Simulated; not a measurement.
Step 2 of the relaxation of Sb interstitial started as a split pair with Sb in zinc-blende GaSb, charge 0: positions (Å) and forces (eV/Å). All values below come from PBE, PAW (plane waves to 420 eV). 2×2×2 shifted k-points, spin-polarised from a moment of 1 μB. The relaxation began from host sites, with small random moves. Other starts of this defect can end lower.

```
65
Lattice="12.4252 0.0000 0.0000 0.0000 0.0000 -12.4252 0.0000 12.4252 0.0000" Properties=species:S:1:pos:R:3:forces:R:3 pbc="T T T"
Ga    -0.0061    -0.0036     0.0021    0.1163    0.0218   -0.0045
Ga    -0.1026     3.0428    -3.2237   -3.4916   -3.3691   -8.4424
Ga     3.0914     3.1559    -0.0260    0.2516   -0.4422    0.1453
Ga     3.1069     0.0059    -3.1007   -0.0065   -0.0755   -0.0134
Sb     1.5596     1.5468    -4.6645   -0.0445   -0.1405   -0.2295
Sb     4.6509     1.5533    -1.5547    0.0100    0.1217   -0.0397
Sb     4.6572     4.6648    -4.6686    0.2273   -0.0978   -0.2913
Ga    -0.0032     6.1755    -0.0455   -0.0375    0.2700    0.2168
Ga     0.0036     9.3134    -3.1115   -0.0428    0.0817    0.0331
Ga     3.1000     9.3159     0.0052    0.0474    0.0343   -0.0688
Ga     3.1167     6.2917    -3.2881    3.2277    2.9505   -7.3372
Sb     1.5496    10.8707    -1.5607    0.0163    0.0016    0.0596
Sb     1.5589     7.7742    -4.6671   -0.4084    0.4270   -0.5615
Sb     4.6672     7.7705    -1.5612    0.5780    0.6113   -0.3532
Sb     4.6623    10.8789    -4.6632   -0.0267   -0.0160    0.0397
Ga     0.0014     0.0008    -6.2048    0.0651   -0.0646   -0.1066
Ga    -0.0033     3.1135    -9.3203    0.0174   -0.0648    0.0387
Ga     3.1092     3.1050    -6.2056   -0.0361    0.0215   -0.1250
Ga     3.1028    -0.0031    -9.3111   -0.0237   -0.0074   -0.0170
Sb     1.5525     4.6676    -7.7655    0.0046   -0.0737    0.0497
Sb     1.5584     1.5570   -10.8657    0.0321   -0.0407    0.0350
Sb     4.6525     1.5488    -7.7650    0.0736    0.0077    0.0337
Sb     4.6597     4.6531   -10.8665    0.0790    0.0905    0.1060
Ga    -0.0027     6.2086    -6.2059    0.0194    0.0331   -0.0899
Ga    -0.0008     9.3163    -9.3113    0.0933    0.0066   -0.0622
Ga     3.1040     9.3178    -6.2054    0.0475    0.0776   -0.1247
Ga     3.1106     6.2137    -9.3116   -0.0135    0.0033   -0.0463
Sb     1.5566    10.8645    -7.7660   -0.0490    0.0316    0.0714
Sb     1.5587     7.7615   -10.8750   -0.1718   -0.0356    0.0843
Sb     4.6598     7.7582    -7.7631   -0.0109    0.0782    0.0175
Sb     4.6561    10.8678   -10.8655   -0.0249    0.0217   -0.0161
Ga     6.2151    -0.0066     0.0054    0.0108    0.0006    0.0453
Ga     6.2100     3.1077    -3.1146   -0.0045   -0.0381    0.0574
Ga     9.3130     3.1080    -0.0063   -0.0181   -0.0283    0.0165
Ga     9.3256     0.0005    -3.1065   -0.1435   -0.0926    0.2250
Sb     7.7599     4.6604    -1.5597    0.0082   -0.0242    0.0273
Sb     7.7742     1.5547    -4.6590   -0.0440    0.0013   -0.0354
Sb    10.8626     1.5362    -1.5571   -0.7664   -0.6638   -0.2184
Sb    10.8626     4.6647    -4.6606   -0.2782    0.1226   -0.3548
Ga     6.2192     6.2093     0.0051   -0.0638   -0.0170   -0.0510
Ga     6.2116     9.3160    -3.1146    0.0639    0.0615    0.2177
Ga     9.3182     9.3121     0.0059   -0.0044    0.0673    0.0373
Ga     9.3133     6.2152    -3.1004   -0.0075    0.0025    0.0138
Sb     7.7660    10.8663    -1.5473    0.0210    0.0090   -0.2233
Sb     7.7672     7.7575    -4.6606    0.0125    0.0654   -0.0292
Sb    10.8793     7.7617    -1.5570   -0.0109   -0.0223   -0.1346
Sb    10.8653    10.8758    -4.6604    0.0585   -0.0758   -0.0009
Ga     6.2094     0.0046    -6.2061    0.0255    0.0358   -0.0549
Ga     6.2050     3.1093    -9.3199    0.0516   -0.0284    0.0866
Ga     9.3264     3.1082    -6.2174   -0.0491   -0.0089   -0.0339
Ga     9.3172    -0.0085    -9.3202   -0.0192    0.0050    0.0161
Sb     7.7710     4.6547    -7.7617   -0.0632    0.0434   -0.0106
Sb     7.7653     1.5535   -10.8638    0.0041    0.0054   -0.0359
Sb    10.8705     1.5450    -7.7676    0.0394    0.0444   -0.0034
Sb    10.8750     4.6571   -10.8783   -0.1381    0.0308    0.1319
Ga     6.2056     6.2143    -6.2105    0.1124   -0.0775   -0.0785
Ga     6.2066     9.3227    -9.3144    0.0454   -0.0416   -0.0128
Ga     9.3251     9.3150    -6.2084   -0.0389   -0.0113   -0.0232
Ga     9.3218     6.2164    -9.3120   -0.0063   -0.0517   -0.0219
Sb     7.7638    10.8692    -7.7577    0.0071    0.0010   -0.0099
Sb     7.7622     7.7600   -10.8758    0.0074    0.0433    0.1133
Sb    10.8771     7.7726    -7.7649   -0.0481   -0.0321    0.0581
Sb    10.8791    10.8751   -10.8708   -0.0564   -0.0675    0.0306
Sb     0.6734     3.7276    -1.4243    1.8731    1.5123    8.9626
Sb     2.4574     5.5611    -1.4325   -1.0988   -1.2352    8.2909
```

The cell's energy here lies 4.42 eV above the relaxed end, reached after 7 steps.
